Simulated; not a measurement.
Starting geometry of a relaxation of a model of amorphous silicon (Si$_{72}$), as a machine-learned potential (CHGNet) and a short ab initio anneal left it, thermal displacements included (the thermostat lags, so the frame can be far hotter than the set 300 K). It is a model cell: composition and starting density were chosen by hand, and all elements were melted together.

```yaml
crystal:
  lattice:
    - [11.28568, 0.00000, 0.00000]
    - [0.00000, 11.28568, 0.00000]
    - [0.00000, 0.00000, 11.28568]
  atoms:
    - { symbol: Si, position: [0.72684, 0.22750, 0.48337] }
    - { symbol: Si, position: [0.49279, 0.94742, 0.93066] }
    - { symbol: Si, position: [0.50237, 0.75867, 0.82098] }
    - { symbol: Si, position: [0.84317, 0.05760, 0.98936] }
    - { symbol: Si, position: [0.48202, 0.62344, 0.35962] }
    - { symbol: Si, position: [0.09804, 0.49142, 0.99880] }
    - { symbol: Si, position: [0.72021, 0.55610, 0.08733] }
    - { symbol: Si, position: [0.83506, 0.94689, 0.54898] }
    - { symbol: Si, position: [0.14677, 0.44219, 0.36015] }
    - { symbol: Si, position: [0.58459, 0.84670, 0.63766] }
    - { symbol: Si, position: [0.84027, 0.78831, 0.86025] }
    - { symbol: Si, position: [0.39794, 0.44486, 0.77675] }
    - { symbol: Si, position: [0.89080, 0.23203, 0.34624] }
    - { symbol: Si, position: [0.44825, 0.05352, 0.41534] }
    - { symbol: Si, position: [0.66815, 0.05489, 0.86761] }
    - { symbol: Si, position: [0.87149, 0.58557, 0.23137] }
    - { symbol: Si, position: [0.19334, 0.81016, 0.80089] }
    - { symbol: Si, position: [0.40236, 0.28717, 0.47174] }
    - { symbol: Si, position: [0.54400, 0.64953, 0.15236] }
    - { symbol: Si, position: [0.76074, 0.93052, 0.73445] }
    - { symbol: Si, position: [0.02369, 0.69611, 0.73470] }
    - { symbol: Si, position: [0.39844, 0.99086, 0.19653] }
    - { symbol: Si, position: [0.03719, 0.49009, 0.77031] }
    - { symbol: Si, position: [0.53697, 0.14444, 0.18022] }
    - { symbol: Si, position: [0.61300, 0.22491, 0.77466] }
    - { symbol: Si, position: [0.21635, 0.89137, 0.61263] }
    - { symbol: Si, position: [0.46270, 0.25433, 0.02238] }
    - { symbol: Si, position: [0.15140, 0.37430, 0.16824] }
    - { symbol: Si, position: [0.22721, 0.87657, 0.17182] }
    - { symbol: Si, position: [0.93185, 0.44356, 0.35971] }
    - { symbol: Si, position: [0.42492, 0.97084, 0.59950] }
    - { symbol: Si, position: [0.65609, 0.40125, 0.38912] }
    - { symbol: Si, position: [0.54550, 0.85880, 0.10817] }
    - { symbol: Si, position: [0.66684, 0.05933, 0.39487] }
    - { symbol: Si, position: [0.32958, 0.09026, 0.94831] }
    - { symbol: Si, position: [0.96351, 0.84302, 0.03578] }
    - { symbol: Si, position: [0.62504, 0.74830, 0.45684] }
    - { symbol: Si, position: [0.74605, 0.38130, 0.00056] }
    - { symbol: Si, position: [0.31060, 0.25850, 0.81577] }
    - { symbol: Si, position: [0.92276, 0.95246, 0.19584] }
    - { symbol: Si, position: [0.08095, 0.93433, 0.31603] }
    - { symbol: Si, position: [0.71998, 0.92617, 0.24128] }
    - { symbol: Si, position: [0.62164, 0.55182, 0.54160] }
    - { symbol: Si, position: [0.67014, 0.66256, 0.89780] }
    - { symbol: Si, position: [0.93997, 0.73411, 0.54807] }
    - { symbol: Si, position: [0.84524, 0.40645, 0.82377] }
    - { symbol: Si, position: [0.95985, 0.31507, 0.01711] }
    - { symbol: Si, position: [0.20238, 0.26780, 0.48762] }
    - { symbol: Si, position: [0.00619, 0.16359, 0.74544] }
    - { symbol: Si, position: [0.02384, 0.12502, 0.94891] }
    - { symbol: Si, position: [0.46621, 0.84978, 0.34565] }
    - { symbol: Si, position: [0.16480, 0.93621, 0.97228] }
    - { symbol: Si, position: [0.03146, 0.01393, 0.61619] }
    - { symbol: Si, position: [0.32926, 0.63926, 0.83515] }
    - { symbol: Si, position: [0.34805, 0.40056, 0.11637] }
    - { symbol: Si, position: [0.40880, 0.47494, 0.56407] }
    - { symbol: Si, position: [0.90040, 0.53189, 0.56796] }
    - { symbol: Si, position: [0.07107, 0.12575, 0.42554] }
    - { symbol: Si, position: [0.72477, 0.53312, 0.74276] }
    - { symbol: Si, position: [0.02583, 0.65017, 0.11096] }
    - { symbol: Si, position: [0.82133, 0.21485, 0.12466] }
    - { symbol: Si, position: [0.82389, 0.76248, 0.35713] }
    - { symbol: Si, position: [0.80627, 0.25355, 0.68439] }
    - { symbol: Si, position: [0.04073, 0.17751, 0.18923] }
    - { symbol: Si, position: [0.27622, 0.61511, 0.39649] }
    - { symbol: Si, position: [0.15009, 0.32482, 0.68333] }
    - { symbol: Si, position: [0.22537, 0.68138, 0.18281] }
    - { symbol: Si, position: [0.43763, 0.18586, 0.66538] }
    - { symbol: Si, position: [0.12154, 0.76982, 0.44871] }
    - { symbol: Si, position: [0.36709, 0.59361, 0.05555] }
    - { symbol: Si, position: [0.47723, 0.31563, 0.26729] }
    - { symbol: Si, position: [0.55866, 0.37524, 0.90040] }
```

These are PBE, scalar-relativistic without spin-orbit coupling (plane waves to 420 eV, PAW) values and carry that method's errors. Sampling: one k-point at (1/4, 1/4, 1/4); Fermi-Dirac width 0.05 eV; no spin polarisation. The cell may change its shape at fixed volume.

Cut-offs for bonds: Si-Si 2.72 Å.

### Question
What does the relaxation do?

### Answer
The energy falls by 160 meV/atom in 44 steps, and the largest force component goes from 2.05 to 0.021 eV/Å. The calculation finished and met its thresholds. Stress components of up to 0.3 GPa stay. Mean coordination at one set of cut-offs (metal atoms count anions alone where O, N, F or Cl are present): Si 4.00 to 4.14. A later run seeded with moments lost them.

### Question
How do the atoms move (Å, apart from the cell's own change and a common shift)?

### Answer

```json
[
 {"atom": "Si57", "dx": "-1.39", "dy": "0.18", "dz": "-0.65"},
 {"atom": "Si43", "dx": "-1.05", "dy": "-0.60", "dz": "0.88"},
 {"atom": "Si64", "dx": "1.36", "dy": "0.20", "dz": "0.30"},
 {"atom": "Si37", "dx": "-0.65", "dy": "-0.80", "dz": "0.74"},
 {"atom": "Si24", "dx": "0.93", "dy": "0.78", "dz": "0.31"},
 {"atom": "Si22", "dx": "-0.83", "dy": "0.86", "dz": "-0.35"},
 {"atom": "Si47", "dx": "0.61", "dy": "-0.75", "dz": "0.46"},
 {"atom": "Si56", "dx": "-1.05", "dy": "-0.12", "dz": "-0.03"},
 {"atom": "Si51", "dx": "-0.64", "dy": "0.30", "dz": "-0.72"},
 {"atom": "Si32", "dx": "-0.22", "dy": "0.14", "dz": "0.83"},
 {"atom": "Si71", "dx": "0.37", "dy": "0.55", "dz": "0.45"},
 {"atom": "Si6", "dx": "-0.37", "dy": "-0.62", "dz": "0.07"},
 {"atom": "Si5", "dx": "-0.28", "dy": "0.66", "dz": "-0.10"},
 {"atom": "Si42", "dx": "0.03", "dy": "-0.34", "dz": "0.57"},
 {"atom": "Si52", "dx": "-0.41", "dy": "-0.44", "dz": "-0.15"},
 {"atom": "Si40", "dx": "-0.36", "dy": "-0.45", "dz": "-0.22"},
 {"atom": "Si62", "dx": "-0.09", "dy": "-0.50", "dz": "0.28"},
 {"atom": "Si8", "dx": "0.54", "dy": "0.06", "dz": "-0.12"},
 {"atom": "Si28", "dx": "0.51", "dy": "0.12", "dz": "0.15"},
 {"atom": "Si53", "dx": "0.35", "dy": "0.22", "dz": "-0.34"},
 {"atom": "Si36", "dx": "-0.02", "dy": "-0.45", "dz": "-0.27"},
 {"atom": "Si45", "dx": "0.38", "dy": "0.28", "dz": "-0.21"},
 {"atom": "Si35", "dx": "0.47", "dy": "0.20", "dz": "0.08"},
 {"atom": "Si33", "dx": "0.22", "dy": "0.01", "dz": "0.46"},
 {"atom": "Si50", "dx": "0.03", "dy": "-0.43", "dz": "-0.23"},
 {"atom": "Si55", "dx": "0.42", "dy": "0.15", "dz": "0.16"},
 {"atom": "Si2", "dx": "0.39", "dy": "0.05", "dz": "0.26"},
 {"atom": "Si14", "dx": "-0.22", "dy": "0.04", "dz": "-0.41"},
 {"atom": "Si69", "dx": "0.35", "dy": "0.30", "dz": "0.01"},
 {"atom": "Si11", "dx": "0.21", "dy": "-0.22", "dz": "-0.34"},
 {"atom": "Si54", "dx": "0.38", "dy": "0.20", "dz": "0.12"},
 {"atom": "Si15", "dx": "0.29", "dy": "-0.29", "dz": "0.09"},
 {"atom": "Si4", "dx": "0.04", "dy": "0.10", "dz": "0.40"},
 {"atom": "Si48", "dx": "-0.15", "dy": "0.38", "dz": "0.05"},
 {"atom": "Si58", "dx": "-0.10", "dy": "0.01", "dz": "-0.40"},
 {"atom": "Si34", "dx": "-0.32", "dy": "0.12", "dz": "-0.21"},
 {"atom": "Si17", "dx": "-0.08", "dy": "-0.35", "dz": "-0.17"},
 {"atom": "Si44", "dx": "0.33", "dy": "0.14", "dz": "-0.15"},
 {"atom": "Si3", "dx": "0.18", "dy": "0.27", "dz": "0.15"},
 {"atom": "Si59", "dx": "-0.10", "dy": "0.17", "dz": "-0.30"},
 {"atom": "Si25", "dx": "0.21", "dy": "-0.28", "dz": "-0.08"},
 {"atom": "Si60", "dx": "0.04", "dy": "-0.33", "dz": "-0.13"},
 {"atom": "Si61", "dx": "-0.15", "dy": "0.29", "dz": "0.12"},
 {"atom": "Si9", "dx": "-0.17", "dy": "0.27", "dz": "0.11"},
 {"atom": "Si20", "dx": "0.01", "dy": "-0.13", "dz": "-0.30"},
 {"atom": "Si23", "dx": "0.00", "dy": "-0.23", "dz": "0.22"},
 {"atom": "Si66", "dx": "-0.18", "dy": "-0.20", "dz": "0.17"},
 {"atom": "Si27", "dx": "0.21", "dy": "-0.08", "dz": "0.22"},
 {"atom": "Si21", "dx": "-0.09", "dy": "-0.28", "dz": "-0.07"},
 {"atom": "Si72", "dx": "0.11", "dy": "-0.26", "dz": "-0.08"},
 {"atom": "Si31", "dx": "-0.14", "dy": "0.18", "dz": "-0.17"},
 {"atom": "Si13", "dx": "0.00", "dy": "0.28", "dz": "-0.05"},
 {"atom": "Si39", "dx": "0.16", "dy": "0.06", "dz": "-0.22"},
 {"atom": "Si46", "dx": "0.03", "dy": "-0.04", "dz": "-0.27"},
 {"atom": "Si30", "dx": "-0.07", "dy": "0.09", "dz": "0.22"},
 {"atom": "Si68", "dx": "0.17", "dy": "-0.10", "dz": "-0.15"},
 {"atom": "Si41", "dx": "-0.14", "dy": "0.03", "dz": "-0.20"},
 {"atom": "Si7", "dx": "-0.02", "dy": "0.18", "dz": "-0.10"},
 {"atom": "Si63", "dx": "0.06", "dy": "-0.19", "dz": "-0.02"},
 {"atom": "Si18", "dx": "-0.11", "dy": "-0.14", "dz": "-0.09"},
 {"atom": "Si38", "dx": "0.06", "dy": "0.11", "dz": "-0.15"},
 {"atom": "Si29", "dx": "-0.12", "dy": "0.09", "dz": "-0.11"},
 {"atom": "Si26", "dx": "0.14", "dy": "0.12", "dz": "0.00"},
 {"atom": "Si65", "dx": "-0.15", "dy": "0.08", "dz": "-0.07"},
 {"atom": "Si1", "dx": "0.16", "dy": "-0.03", "dz": "-0.07"},
 {"atom": "Si49", "dx": "0.03", "dy": "-0.02", "dz": "-0.17"},
 {"atom": "Si12", "dx": "0.06", "dy": "0.15", "dz": "0.03"},
 {"atom": "Si10", "dx": "-0.13", "dy": "0.03", "dz": "0.07"},
 {"atom": "Si67", "dx": "-0.12", "dy": "-0.06", "dz": "-0.06"},
 {"atom": "Si16", "dx": "0.04", "dy": "0.10", "dz": "-0.09"},
 {"atom": "Si70", "dx": "0.03", "dy": "0.14", "dz": "0.01"},
 {"atom": "Si19", "dx": "-0.02", "dy": "0.08", "dz": "0.06"}
]
```
